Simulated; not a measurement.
Start from SnO$_{2}$ in the rutile structure (space group P4_2/mnm, No. 136; a = 4.8276 Å, c = 3.2381 Å). Axes: x, y, z lie along a, b, c of the conventional cell.

Calculations: PBE (plane waves to 420 eV, PAW, spin-orbit coupling left out).

It is then changed as follows: uniaxial strain ε_xx = +1.20 %, all other strain components held at zero, atoms relaxed at fixed cell.

Problem. Predict the stress tensor and what it implies for the stiffness.

Solution. Stress of the strained cell less that of the base (GPa, compression positive):
```
  -2.45    0.00    0.00
   0.00   -1.58    0.00
   0.00    0.00   -1.48
```

Then −Δσ_ii/ε with ε = 0.0120 gives relaxed-ion elastic constants: C11 ≈ 204 GPa, C12 ≈ 132 GPa and C13 ≈ 123 GPa.

No phonon test of stability was made.

The program is a quantum-chemistry and plane-wave code.
